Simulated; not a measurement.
Take Mg₂Ge in the anti-fluorite structure (space group Fm-3m, No. 225) as the base.

```
Mg2Ge
1.0
    0.00000     3.21058     3.21058
    3.21058     0.00000     3.21058
    3.21058     3.21058     0.00000
Ge Mg
1 2
Cartesian
  0.00000   0.00000   0.00000
  1.60529   1.60529   1.60529
  4.81588   4.81588   4.81588
```

Cartesian axes are those of the cell as printed.

All numbers come from PBE (PAW; 420 eV plane waves; without spin-orbit coupling), earlier PAW set.

One thing is altered: the cell is stretched by 0.44 % along z with no lateral relaxation; the atoms relax in the strained cell.

Predict the stress tensor and what it implies for the stiffness.

Stress of the strained cell less that of the base (GPa, compression positive):
```
  -0.09    0.00    0.00
   0.00   -0.09    0.00
   0.00    0.00   -0.47
```

Then −Δσ_ii/ε with ε = 0.0044 gives relaxed-ion elastic constants: C33 ≈ 106 GPa.

No phonon test of stability was made.
